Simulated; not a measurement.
**MgSe with two functionals, uniaxial strain ε_zz = −0.52 %**

Base system: MgSe in the wurtzite structure (space group P6_3mc, No. 186; a = 4.2573 Å, c = 6.8638 Å; a cell from a computed database, its experimental status unchecked). Axes: x lies along a and z along c of the hexagonal cell.

(Cell as relaxed with PBE.)

Levels (PAW, earlier PAW set): PBE (420 eV, no spin-orbit coupling); r2SCAN (500 eV, no SOC).

Each level relaxes its own structure.

| base | PBE | r2SCAN |
|---|---|---|
| volume per atom | 26.93 Å³ | 26.31 Å³ |
| lattice parameter a | 4.257 Å | 4.223 Å |
| band gap | 2.55 eV | 3.35 eV |

Modification: uniaxial strain ε_zz = −0.52 %, all other strain components held at zero; the atoms relax in the strained cell.

```tsv
quantity	PBE	r2SCAN
band gap	2.56 eV	3.36 eV
stress (xx, yy, zz, yz, xz, xy; compression positive)	(0.17, 0.17, 0.36, 0.00, 0.00, 0.00) GPa	(0.18, 0.18, 0.39, 0.00, 0.00, 0.00) GPa
gap character	direct at Γ	direct at Γ
```

PBE's band gap lies 0.80 eV below r2SCAN's; the two agree on the gap character. Neither level is exact; r2SCAN is the comparison here, not a measurement.

Whether these cells are dynamically stable was not tested. This is not the structure that MgSe has at room temperature and ambient pressure.
